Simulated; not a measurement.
# Thickness series in W

Start from W in the bcc (W type) structure (space group Im-3m, No. 229; a = 3.1837 Å). Axes: x, y, z lie along the cube axes.

Free-standing slabs (1 atom(s) a layer) normal to [110] with 15 Å of vacuum; in-plane cell held at bulk.

Method: PBE/PAW, no SOC, earlier PAW set.

Notes on the quantities. excess energy per area of both faces: slab less bulk energy over the cell's area: twice a surface energy; uncertain by up to 0.2 J/m²; layer's space group: with vacuum.

| variant | excess energy per area of both faces | thickness between the outermost nuclei | shortest interatomic distance | layer's space group |
|---|---|---|---|---|
| base | – | – | 275.7 pm | – |
| 1 layer | – | – | 275.7 pm | Cmmm (No. 65) |
| 2 layers | 6.23 J/m² | 2.07 Å | 261.2 pm | Cmme (No. 67) |
| 3 layers | 6.7 J/m² | 4.36 Å | 270.0 pm | Cmmm (No. 65) |
| 4 layers | 6.6 J/m² | 6.62 Å | 269.5 pm | Cmme (No. 67) |
| 5 layers | 6.6 J/m² | 8.86 Å | 269.2 pm | Cmmm (No. 65) |
| 6 layers | 6.6 J/m² | 11.10 Å | 268.9 pm | Cmme (No. 67) |
| 7 layers | 6.6 J/m² | 13.36 Å | (withheld) | Cmmm (No. 65) |

Q: What belongs in the blanks?

A: 
- 7 layers, shortest interatomic distance: 269.1 pm

The excess energy carries the mismatch between the slab's and the bulk's meshes. No phonon test of stability was made. The final runs are not spin-polarised.
